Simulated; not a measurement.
## Worked sum: formation energy of LiC24 (P6/mmm) from the elements

This concerns the formation energy of LiC24 (P6/mmm) from the elements. Reaction: Li (bcc) + 24 C (graphite) → LiC24 (P6/mmm). A negative value means that the right-hand side lies lower. The value is per atom of the solid.

LiC24 (P6/mmm), 25 atoms in the cell; this is a structure built by hand that this text hasn't matched to a measured one. Conventional cell: a = b = 8.5610 Å, c = 3.6218 Å, α = β = 90.00°, γ = 120.00°.

Setting: static, neutral cells (PAW) whose structures rest at the PBE+D3(BJ) level. The program runs with its default PAW set. Other levels take these structures. The lattices are those relaxed with PBE+D3(BJ), so at other levels the solids can be strained. Larger cells are relaxed from a start prepared with the learned potential CHGNet, on a coarser mesh till forces fall under 0.03 eV/Å, which some starts already meet.

Total energies of the cells in eV, at zero smearing width. They compare only within one column; the weights balance every element.

```csv
cell,atoms,weight,r2SCAN+D4
LiC24 (P6/mmm),25,+1,-6246.97716
Li (bcc),1,−1,-205.12501
C (graphite),4,−6,-1006.96431
```

r2SCAN+D4: (-6246.97716) − (-205.12501) − 6 × (-1006.96431) = -0.066 eV; dividing by 25 atoms gives -0.0027 eV/atom.

What follows from the r2SCAN+D4 value: A formula unit of LiC24 has 25 atoms, so it forms with the whole -0.066 eV of the sum above.
